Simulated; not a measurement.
**Response to strain in CdI2**

Take CdI₂ in the CdI2 type structure (space group P-3m1, No. 164; a = 4.1527 Å, c = 6.5508 Å; layered, stacked along the Cartesian z axis) as the base.

Strains are applied to the cell and any free atomic positions relax.

The values are results of PBEsol-D3(BJ), PAW, 420 eV (without spin-orbit coupling), not measurements.

Notes on the quantities. pressure: mean of the normal stresses, compression positive.

```json
[
 {"isotropic strain (%)": "-3", "pressure (GPa)": "3.1"},
 {"isotropic strain (%)": "-1", "pressure (GPa)": "0.8"},
 {"isotropic strain (%)": "-0.5", "pressure (GPa)": "0.4"},
 {"isotropic strain (%)": "0", "pressure (GPa)": "0.0"},
 {"isotropic strain (%)": "0.5", "pressure (GPa)": "-0.4"},
 {"isotropic strain (%)": "1", "pressure (GPa)": "-0.7"},
 {"isotropic strain (%)": "1.5", "pressure (GPa)": "-1.0"},
 {"isotropic strain (%)": "2", "pressure (GPa)": "?"},
 {"isotropic strain (%)": "3", "pressure (GPa)": "-1.7"}
]
```

Problem. Fit P = P₀ − Bδ + Cδ² with δ = (1 + ε)³ − 1 to the rows shown and predict the withheld row.

Solution. Least squares on the printed values gives P₀ = 0.0 GPa, B = 26.9 GPa (at held cell shape), C = 96.9 GPa (largest residual 0.1 GPa); this predicts -1.3 GPa, and the run gives -1.2 GPa, in agreement.

No phonon test of stability was made.
